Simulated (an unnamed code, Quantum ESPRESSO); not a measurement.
An unnamed-code input for a self-consistent single point of BRh (P1, 4 atoms in the cell) (DFT, LDA (PW92), plane waves, PAW files made with PBE):

Unnamed-code input:
```yaml
crystal:
  lattice:
    - [3.309529, 0.000000, 0.000000]
    - [-1.654764, 2.866135, 0.000000]
    - [0.000000, 0.000000, 4.013766]
  atoms:
    - { symbol: B, position: [0.010928, 0.017525, -0.003632] }
    - { symbol: B, position: [-0.013285, 0.004736, 0.501504] }
    - { symbol: Rh, position: [0.648372, 0.312855, 0.748346] }
    - { symbol: Rh, position: [0.353984, 0.664883, 0.253782] }
kpoints:
  mp_grid: { grid: [8, 8, 6] }
hamiltonian:
  xc: lda
  pseudopotentials: { paw: { folder: ./paw }, kind: paw }
scf:
  occupations: { method: gaussian, width: 0.272 }
output:
  forces: true
  eigenvalues: true
  stress: true
```

Task: Translate this input to Quantum ESPRESSO.

Result: One input that does it (others would too):

```fortran
&control
    calculation = 'scf',
    prefix = 'scf',
    outdir = './work',
    pseudo_dir = './',
    tprnfor = .true.,
    tstress = .true.,
/
&system
    ibrav = 0,
    nat = 4,
    ntyp = 2,
    ecutwfc = 40,
    ecutrho = 320,
    occupations = 'smearing',
    smearing = 'gaussian',
    degauss = 0.019992,
/
&electrons
    conv_thr = 1.0e-11,
    mixing_beta = 0.3,
/
ATOMIC_SPECIES
B     10.8100  b_lda_v1.4.uspp.F.UPF
Rh   102.9055  rh_lda_v1.4.uspp.F.UPF
CELL_PARAMETERS angstrom
   3.3095290000     0.0000000000     0.0000000000
  -1.6547640000     2.8661350000     0.0000000000
   0.0000000000     0.0000000000     4.0137660000
ATOMIC_POSITIONS alat
B     0.0021655027    0.0151770889   -0.0044048558
B    -0.0156529993    0.0041014946    0.6082193883
Rh    0.4919445473    0.2709402653    0.9075870709
Rh    0.0215426005    0.5758053298    0.3077844500
K_POINTS automatic
8 8 6  0 0 0
```

Basis, cutoffs, solver keys and any potentials are the target program's own. This input uses DFT, LDA (PZ), plane waves, GBRV 1.5 ultrasoft (LDA) pseudopotentials. LDA parametrisations can differ slightly between programs.

The starting cell comes from a database of computed structures (which also holds hypothetical and non-ambient phases and stackings), without a prior relaxation at this level. Its atoms were displaced at random from the sites of space group no. 194. For this run, on top of that: lattice scaled by 0.98.
